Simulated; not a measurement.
Take K in the bcc (W type) structure (space group Im-3m, No. 229; a = 5.212 Å) as the base.

The other end (x = 1) is Rb in the bcc (W type) structure (space group Im-3m, No. 229): 86.15 Å³/atom, gap zero.

Computed with plane-wave PAW DFT at the PBEsol level (unnamed code 420 eV), scalar-relativistic without spin-orbit coupling.

Base values:

The volume per atom is 70.80 Å³ and the band gap is zero.

It is then changed as follows: a fraction x = 0.75 of the K sites is given to Rb, ordered in a cell of 4 atoms (starting symmetry Cmmm) and fully relaxed.

Tabulated Pauling electronegativity and covalent radius: K 0.82, 2.03 Å; Rb 0.82, 2.20 Å.

Starting cell:

```
CELL_PARAMETERS angstrom
     -2.74032     2.74032    -2.74032
      2.74032    -2.74032    -2.74032
    -10.96128   -10.96128     0.00000
ATOMIC_POSITIONS crystal
  K  0.00000 0.00000 0.00000
  Rb 0.50000 0.50000 0.75000
  Rb 0.00000 0.00000 0.50000
  Rb 0.50000 0.50000 0.25000
```

### Question
What does the calculation give for the volume per atom and band gap after the change?

### Answer
The volume per atom goes up by 11.721 Å³ to 82.53 Å³; the band gap remains zero. The relaxation strains the cell well away from the bcc shape: its conventional axes go from 5.48, 7.75 and 15.50 Å to 5.99, 7.50 and 14.70 Å, still in Cmmm.

Each cell is one ordered arrangement of few atoms, which overstates ordering effects compared with a random alloy. No phonon test of stability was made. The final runs are not spin-polarised.
